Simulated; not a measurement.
## Response to strain in TiO2

Take TiO₂ in the anatase structure (space group I4_1/amd, No. 141; a = 3.799 Å, c = 9.701 Å) as the base. Axes: x, y, z lie along a, b, c of the conventional cell.

Strains are applied to the cell and any free atomic positions relax.

Computed with DFT with PBE, PAW potentials and a 420 eV plane-wave cutoff, no spin-orbit coupling.

Notes on the quantities. energy relative to the base: free energy F.

```json
[
 {"variant": "base", "energy relative to the base": "0 meV/atom", "largest internal atomic displacement": "–", "shortest interatomic distance": "1.946 Å", "smallest direct gap": "2.43 eV"},
 {"variant": "tensor shear ε_xz = +1.00 %", "energy relative to the base": "+0.7 meV/atom", "largest internal atomic displacement": "0.029 Å", "shortest interatomic distance": "1.945 Å", "smallest direct gap": "2.43 eV"},
 {"variant": "tensor shear ε_xz = +2.00 %", "energy relative to the base": "…", "largest internal atomic displacement": "…", "shortest interatomic distance": "1.944 Å", "smallest direct gap": "2.44 eV"},
 {"variant": "tensor shear ε_xz = +1.33 %", "energy relative to the base": "+1.2 meV/atom", "largest internal atomic displacement": "0.038 Å", "shortest interatomic distance": "1.945 Å", "smallest direct gap": "2.43 eV"},
 {"variant": "tensor shear ε_xz = +0.33 %", "energy relative to the base": "+0.1 meV/atom", "largest internal atomic displacement": "–", "shortest interatomic distance": "1.945 Å", "smallest direct gap": "2.43 eV"},
 {"variant": "tensor shear ε_xz = +1.67 %", "energy relative to the base": "+2.0 meV/atom", "largest internal atomic displacement": "0.048 Å", "shortest interatomic distance": "1.945 Å", "smallest direct gap": "2.44 eV"},
 {"variant": "tensor shear ε_xz = +0.67 %", "energy relative to the base": "+0.3 meV/atom", "largest internal atomic displacement": "0.019 Å", "shortest interatomic distance": "1.945 Å", "smallest direct gap": "2.43 eV"}
]
```

Complete the table.


- tensor shear ε_xz = +2.00 %, energy relative to the base: +2.8 meV/atom
- tensor shear ε_xz = +2.00 %, largest internal atomic displacement: 0.057 Å

Gaps are Kohn–Sham eigenvalue differences; semilocal functionals usually give less than the measured gap. No phonon test of stability was made. All final runs are without spin polarisation.
